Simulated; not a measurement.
**Response to strain in ZnF2**

Base system: ZnF2 in the rutile structure (space group P4_2/mnm, No. 136; a = 4.801 Å, c = 3.175 Å).

Strains are applied to the cell and any free atomic positions relax.

All numbers come from PBE, PAW, 420 eV (without spin-orbit coupling).

```csv
isotropic strain (%),band gap (eV)
0,3.52
0.6,3.49
1.2,3.45
1.8,?
2.4,3.38
3,3.35
```

Question: Fit E_g = E₀ + Dε (ε in %) to the rows shown and predict the withheld row.

Answer: Least squares on the printed values gives E₀ = 3.52 eV, D = -57.8 meV per % of strain (largest residual 0.00 eV); this predicts 3.42 eV, and the run gives 3.42 eV, in agreement.

Stability against distortions was not tested.
